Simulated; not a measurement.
Start from SrTe in the rock salt structure (space group Fm-3m, No. 225; a = 6.7190 Å). Axes: x, y, z lie along the cube axes.

All numbers come from Kohn–Sham DFT with the PBE functional, run with PAW and 420 eV plane waves, no spin-orbit coupling.

Strains are applied to the cell and any free atomic positions relax; under biaxial strain the out-of-plane vector relaxes too.

One change was made to it. Results:

| quantity | base | after |
|---|---|---|
| pressure (mean of the normal stresses, compression positive) | -0.01 GPa | 0.91 GPa |
| smallest direct gap | 2.50 eV | 2.42 eV |
| band gap | 1.78 eV | 1.71 eV |
| volume per atom | 37.92 Å³ | 36.95 Å³ |

**Question.** What was done to the base?
(A) biaxial strain −1.00 %, plane normal [001], relaxed out of plane
(B) biaxial strain −1.50 %, plane normal [001], relaxed out of plane
(C) biaxial strain −0.50 %, plane normal [001], relaxed out of plane
(D) biaxial strain +1.00 %, plane normal [001], relaxed out of plane
(E) biaxial strain +3.00 %, plane normal [001], relaxed out of plane

**Answer.** B, biaxial strain −1.50 %, plane normal [001], relaxed out of plane. For comparison, the pressure in the other runs: biaxial strain −1.00 %, plane normal [001], relaxed out of plane gives 0.59 GPa; biaxial strain +3.00 %, plane normal [001], relaxed out of plane gives -1.36 GPa; biaxial strain −0.50 %, plane normal [001], relaxed out of plane gives 0.28 GPa; biaxial strain +1.00 %, plane normal [001], relaxed out of plane gives -0.52 GPa.

Spin-orbit coupling, missing from the scalar runs, can matter with Te. Gaps are read on the SCF mesh and a high-symmetry path. Stability against distortions was not tested.
